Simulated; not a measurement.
# KMgF3, response to strain

Take KMgF₃ in the cubic perovskite structure (space group Pm-3m, No. 221; a = 4.054 Å) as the base.

Strains are applied to the cell and any free atomic positions relax.

All numbers come from DFT with PBE, PAW potentials and a 420 eV plane-wave cutoff, no spin-orbit coupling.

Notes on the quantities. energy relative to the base: free energy F.

```json
[
 {"isotropic strain (%)": "0", "energy relative to the base (meV/atom)": "0.0"},
 {"isotropic strain (%)": "0.6", "energy relative to the base (meV/atom)": "0.9"},
 {"isotropic strain (%)": "1.2", "energy relative to the base (meV/atom)": "3.4"},
 {"isotropic strain (%)": "1.8", "energy relative to the base (meV/atom)": "7.5"},
 {"isotropic strain (%)": "2.4", "energy relative to the base (meV/atom)": "?"},
 {"isotropic strain (%)": "3", "energy relative to the base (meV/atom)": "20.1"}
]
```

Question: Fit ΔE = Aε² + Bε³ (ε in %) to the rows shown and predict the withheld row.

Answer: Least squares on the printed values gives A = 2.44 and B = -0.070 meV/atom (largest residual 0.0 meV/atom); this predicts 13.1 meV/atom, and the run gives 13.1 meV/atom, in agreement.

Stability against distortions was not tested.
